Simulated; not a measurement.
Response to strain in W

Take W in the bcc (W type) structure (space group Im-3m, No. 229; relaxed with 0.1 eV smearing) as the base.

```yaml
crystal:
  lattice:
    - [-1.59197, 1.59197, 1.59197]
    - [1.59197, -1.59197, 1.59197]
    - [1.59197, 1.59197, -1.59197]
  atoms:
    - { symbol: W, position: [0.00000, 0.00000, 0.00000] }
```

Cartesian axes are those of the cell as printed.

Strains are applied to the cell and any free atomic positions relax; under biaxial strain the out-of-plane vector relaxes too; under stress the whole cell relaxes.

All numbers come from DFT with PBE, PAW potentials and a 420 eV plane-wave cutoff, spin-orbit coupling left out, earlier PAW set.

Notes on the quantities. energy relative to the base: free energy F; pressure: mean of the normal stresses, compression positive.

```tsv
change	shortest interatomic distance	space group	energy relative to the base	pressure
base	2.757 Å	Im-3m (No. 229)	0 meV/atom	0.0 GPa
biaxial strain −2.27 %, plane normal [001], relaxed out of plane	2.734 Å	I4/mmm (No. 139)	+30 meV/atom	8.8 GPa
biaxial strain +1.11 %, plane normal [110], relaxed out of plane	2.751 Å	Fmmm (No. 69)	+6.3 meV/atom	-3.7 GPa
isotropic strain −1.28 %	2.722 Å	Im-3m (No. 229)	___	___
tensor shear ε_xz = +0.86 %	2.742 Å	Fmmm (No. 69)	+2.1 meV/atom	0.1 GPa
uniaxial stress, 5 GPa compression along z	2.753 Å	I4/mmm (No. 139)	+3.0 meV/atom	–
```

Question: Complete the table.

Answer: 
- isotropic strain −1.28 %, energy relative to the base: +23 meV/atom
- isotropic strain −1.28 %, pressure: 12.7 GPa

Stability under load was not tested beyond the relaxation. The final runs are not spin-polarised.
